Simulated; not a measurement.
cubic perovskite SrTiO3, (001) cell, strained to SrVO3 -2.0% (untilted and non-polar, as the cell's symmetry holds it, where a distortion can lie lower; ending in P4/mmm with a mean c/a of 1.07, so no longer cubic; held in plane at the lattice of SrVO3 strained by -2 %): strain -3.95 and -3.95 % in plane, +2.82 % along the normal after relaxing.

```yaml
crystal:
  lattice:
    - [3.78105, 0.00000, 0.00000]
    - [0.00000, 3.78105, 0.00000]
    - [0.00000, 0.00000, 4.04735]
  atoms:
    - { symbol: Sr, position: [0.00000, 0.00000, 0.00000] }
    - { symbol: O, position: [0.50000, 0.50000, 0.00000] }
    - { symbol: Ti, position: [0.50000, 0.50000, 0.50000] }
    - { symbol: O, position: [0.50000, 0.00000, 0.50000] }
    - { symbol: O, position: [0.00000, 0.50000, 0.50000] }
```

Levels used, each named beside its values: PBE (plane waves to 420 eV, PAW); r2SCAN (plane waves to 500 eV, PAW); HSE06 (plane waves to 420 eV, PAW). Geometries and values that name no level are of the first. No spin–orbit coupling; the runs are not spin-polarised; PBE gaps are too small against experiment. Its k-point mesh 8×8×8, Fermi–Dirac width 0.01 eV. HSE06 ran on meshes of its own (5×5×5); its edges and gaps are taken over the mesh and over extra points off it, mostly where PBE has its edges.

All levels ran on one geometry.

| level | mesh | gap (eV) | valence edge over the mean potential (eV) | conduction edge (eV) |
|---|---|---|---|---|
| PBE | 8×8×8 | 1.80 | 6.50 | 8.30 |
| r2SCAN | 8×8×8 | 2.19 | 6.17 | 8.36 |
| HSE06 | 5×5×5 | (withheld) | (withheld) | (withheld) |

Task: Some entries are withheld; supply them.

Result: 
- HSE06, gap (eV): 3.29
- HSE06, valence edge over the mean potential (eV): 5.45
- HSE06, conduction edge (eV): 8.74
